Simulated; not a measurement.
# How far PBE and r2SCAN part for Ti, uniaxial strain ε_yy = +1.30 %

Base system: Ti (space group P6/mmm, No. 191; a = 4.581 Å, c = 2.832 Å; a cell from a computed database, its experimental status unchecked; relaxed with 0.1 eV smearing). Axes: x lies along a and z along c of the hexagonal cell.

(Cell as relaxed with PBE.)

Levels (PAW, earlier PAW set): PBE (420 eV, without spin-orbit coupling); r2SCAN (500 eV, no spin-orbit coupling).

Each level relaxes its own structure.

```csv
base,PBE,r2SCAN
volume per atom,17.16 Å³,17.03 Å³
lattice parameter a,4.581 Å,4.568 Å
band gap,zero,zero
```

The change: uniaxial strain ε_yy = +1.30 %, all other strain components held at zero; the atoms relax in the strained cell.

```json
[
 {"quantity": "pressure (mean of the normal stresses, compression positive)", "PBE": "-1.4 GPa", "r2SCAN": "…"},
 {"quantity": "shortest interatomic distance", "PBE": "2.653 Å", "r2SCAN": "…"},
 {"quantity": "band gap", "PBE": "zero", "r2SCAN": "…"},
 {"quantity": "energy relative to the base (free energy F)", "PBE": "+1.7 meV/atom", "r2SCAN": "…"}
]
```

### Question
Given the PBE results, estimate those of r2SCAN.

### Answer

- pressure (mean of the normal stresses, compression positive), r2SCAN: -1.4 GPa
- shortest interatomic distance, r2SCAN: 2.646 Å
- band gap, r2SCAN: zero
- energy relative to the base (free energy F), r2SCAN: +1.8 meV/atom

PBE's shortest interatomic distance lies 0.007 Å above r2SCAN's (0.3 %); the two agree on the pressure and band gap. Neither level is exact; r2SCAN is the comparison here, not a measurement.

No phonon test of stability was made. The final runs are not spin-polarised. This is not the structure that Ti has at room temperature and ambient pressure.
